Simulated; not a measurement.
Starting geometry of a relaxation of a model of amorphous Ta18Si7N25, as a machine-learned potential (CHGNet) left it. It is a model cell: composition and starting density were chosen by hand, and all elements were melted together. Formal charges leave 43 electrons over.

```
Ta18N25Si7
1.0
    8.36632     0.00000     0.00000
    0.00000     8.36632     0.00000
    0.00000     0.00000     8.36632
Ta Si N
18 7 25
Direct
  0.00229   0.14993   0.10561
  0.78610   0.17932   0.79204
  0.08744   0.49345   0.03426
  0.88520   0.05025   0.44191
  0.16008   0.83886   0.04344
  0.46728   0.60471   0.22658
  0.15524   0.70514   0.46563
  0.49728   0.78305   0.90267
  0.58262   0.42136   0.55163
  0.41267   0.43071   0.90081
  0.24077   0.33599   0.27869
  0.72519   0.39535   0.07940
  0.84960   0.52875   0.77652
  0.85732   0.68251   0.20347
  0.15998   0.05793   0.67196
  0.20220   0.39305   0.62776
  0.69857   0.98943   0.12680
  0.91269   0.39831   0.42018
  0.37061   0.08826   0.92904
  0.29198   0.00559   0.31311
  0.57633   0.24536   0.30870
  0.62937   0.73930   0.60223
  0.92780   0.84486   0.77676
  0.54233   0.99158   0.51315
  0.38194   0.63214   0.66350
  0.25982   0.09045   0.10764
  0.11249   0.12889   0.34994
  0.57513   0.04727   0.92216
  0.97348   0.22481   0.60999
  0.64233   0.39048   0.81618
  0.33174   0.98132   0.52646
  0.00489   0.87290   0.58379
  0.00734   0.55005   0.59274
  0.06513   0.53885   0.27919
  0.31870   0.62782   0.02096
  0.47537   0.35400   0.15426
  0.78509   0.20483   0.25259
  0.61671   0.76609   0.13276
  0.99906   0.70051   0.91279
  0.97878   0.02124   0.87388
  0.51313   0.04321   0.30164
  0.35304   0.50469   0.43904
  0.73240   0.76639   0.78802
  0.26804   0.80123   0.26833
  0.92865   0.33458   0.93448
  0.70518   0.52005   0.33128
  0.65898   0.14920   0.58352
  0.28718   0.91484   0.84527
  0.93156   0.91694   0.19488
  0.29270   0.23360   0.80176
```

Level of theory: PBE, scalar-relativistic without spin-orbit coupling (plane waves to 420 eV, PAW). Sampling: one k-point at (1/4, 1/4, 1/4); Fermi-Dirac width 0.1 eV; no spin polarisation, though the count of electrons is odd. One k-point is coarse where levels lie close to the Fermi energy, as here: forces can move by some tenths of an eV/Å on a denser mesh. The cell may change its volume and shape.

Neighbours within Ta-Ta 3.12 Å, Ta-Si 2.78 Å, Ta-N 2.60 Å, Si-Si 2.60 Å, Si-N 2.08 Å, N-N 1.70 Å count as bonded. Two cations that share two anions don't count as bonded, nor two that share one unless they lie closer than Ta-Ta 3.04 Å, Ta-Si 2.71 Å, Si-Si 2.38 Å.

Problem. What does the relaxation do?

Solution. The energy falls by 90 meV/atom in 29 steps, and the largest force component goes from 1.37 to 0.026 eV/Å. The run converged. The volume changes by +1.3 %, to 593.0 Å³ (the energy change holds a step of up to some meV/atom where a fresh plane-wave basis is taken at the new cell). Stress components of up to 0.0 GPa stay. Mean coordination at one set of cut-offs (metal atoms count anions alone where O, N, F or Cl are present): Ta 5.11 to 4.89, Si 4.43 to 4.43, N 4.48 to 4.32.

Problem. Which 6 atoms move most, and how (Å, apart from the cell's own change and a common shift)?

Solution. 
```
atom     dx     dy     dz
----  -----  -----  -----
N47    0.51  -0.75  -0.07
Ta13  -0.43  -0.06  -0.12
N39   -0.05   0.25   0.37
Ta4    0.38  -0.10  -0.10
N27    0.12   0.27  -0.27
N44    0.05   0.22   0.31
```
